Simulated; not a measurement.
## Sn under a change: pressure 30 GPa

Start from Sn in the diamond structure (space group Fd-3m, No. 227; a = 6.656 Å).

The change: cell and atoms relaxed at a pressure of 30 GPa.

The values are results of DFT with PBE, PAW potentials and a 420 eV plane-wave cutoff, no spin-orbit coupling, not measurements. k-mesh 12×12×12 (Γ-centred); smearing 0.05 eV (Fermi–Dirac).

The volume per atom shrinks by 11.026 Å³ to 25.84 Å³ and the density rises by 2.28 g/cm³ to 7.63 g/cm³. The lattice parameter a drops by 74.36 pm to 591.3 pm and the shortest interatomic distance drops by 32.2 pm (288.2 pm → 256.0 pm). The band gap becomes 0.08 eV (base: zero) and the gap character changes from absent to indirect, Γ → Γ–X (79 % along). The electron mass amounts to 1.0 mₑ along k, 0.17 mₑ across (off the special points) and the valley order (the lowest conduction-band minima on the path, energy above the VBM, named in the base's zone) is a point along ⟨100⟩, 79 % of the way from Γ to X, 0.08 eV; L along ⟨111⟩ 0.56 eV; Γ 1.34 eV.

Final structure:

```yaml
crystal:
  lattice:
    - [0.00000, 2.95627, 2.95627]
    - [2.95627, 0.00000, 2.95627]
    - [2.95627, 2.95627, 0.00000]
  atoms:
    - { symbol: Sn, position: [0.00000, 0.00000, 0.00000] }
    - { symbol: Sn, position: [0.25000, 0.25000, 0.25000] }
```

Load acts through the strain it causes; cell and atoms are relaxed under it. Effective masses come from finite differences of ±0.01 Å⁻¹. Along k means along the line from Γ to the band edge. Stability against distortions was not tested. Real tin leaves the diamond structure for the denser, metallic β-Sn already near ambient pressure, so the diamond cell at 30 GPa is hypothetical; the denser phases were not computed. The zero or small gap of Sn can change with the level of theory: spin-orbit coupling, left out here, raises the valence-band top by more than the small gap found under pressure.
